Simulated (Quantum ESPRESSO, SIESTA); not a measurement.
A Quantum ESPRESSO input for a self-consistent single point of CsI (P1, 2 atoms in the cell) (DFT, PBE, plane waves, PseudoDojo standard norm-conserving (PBE) pseudopotentials):

```fortran
&CONTROL
    calculation = 'scf'
    outdir = './work'
    pseudo_dir = './'
    verbosity = 'high'
    tprnfor = .true.
    tstress = .true.
/
&SYSTEM
    ibrav = 0
    nat = 2
    ntyp = 2
    ecutwfc = 70
    occupations = 'smearing'
    smearing = 'fd'
    degauss = 0.0036749
/
&ELECTRONS
    conv_thr = 1.0d-10
/
ATOMIC_SPECIES
Cs   132.9055  Cs.upf
I    126.9045  I.upf
ATOMIC_POSITIONS {alat}
Cs   -0.0021680000   -0.0036730000   -0.0002980000
I     0.5021680000    0.5036730000    0.5002980000
K_POINTS {automatic}
5 5 5  0 0 0
CELL_PARAMETERS {angstrom}
   4.5719060000     0.0000000000     0.0000000000
   0.0000000000     4.5719060000     0.0000000000
   0.0000000000     0.0000000000     4.5719060000
```

Q: Translate this input to SIESTA.

A: One input that does it (others would too):

```
# files in the folder: Cs.psml I.psml (PseudoDojo PBE standard)
SystemName  CsI
SystemLabel siesta

NumberOfAtoms                2
NumberOfSpecies              2
%block ChemicalSpeciesLabel
  1 55 Cs
  2 53 I
%endblock ChemicalSpeciesLabel
LatticeConstant              1.0 Ang
%block LatticeVectors
     4.571906000    0.000000000    0.000000000
     0.000000000    4.571906000    0.000000000
     0.000000000    0.000000000    4.571906000
%endblock LatticeVectors
AtomicCoordinatesFormat      Ang
%block AtomicCoordinatesAndAtomicSpecies
    -0.009911892   -0.016792611   -0.001362428  1
     2.295864892    2.302745611    2.287315428  2
%endblock AtomicCoordinatesAndAtomicSpecies

XC.functional                GGA
XC.authors                   PBE
PAO.BasisSize                TZP
PAO.EnergyShift              0.005 Ry
MeshCutoff                   400 Ry
%block kgrid.MonkhorstPack
    5   0   0  0.0
    0   5   0  0.0
    0   0   5  0.0
%endblock kgrid.MonkhorstPack
OccupationFunction           FD
ElectronicTemperature        0.05 eV

MaxSCFIterations             150
SCF.Mixer.Method             Pulay
SCF.Mixer.Weight             0.2
SCF.Mixer.History            6
SCF.DM.Tolerance             1.0E-04
Diag.ParallelOverK           true
WriteForces                  true
Charge.Mulliken              end
```

Basis, cutoffs, solver keys and any potentials are the target program's own. This input uses DFT, GGA PBE, numerical atomic orbitals TZP, PseudoDojo PBE standard norm-conserving potentials (rewritten from UPF to PSML).

The starting cell comes from a database of computed structures (which also holds hypothetical and non-ambient phases and stackings), without a prior relaxation at this level. Its atoms were displaced at random from the sites of space group no. 221. For this run, on top of that: lattice scaled by 0.98.
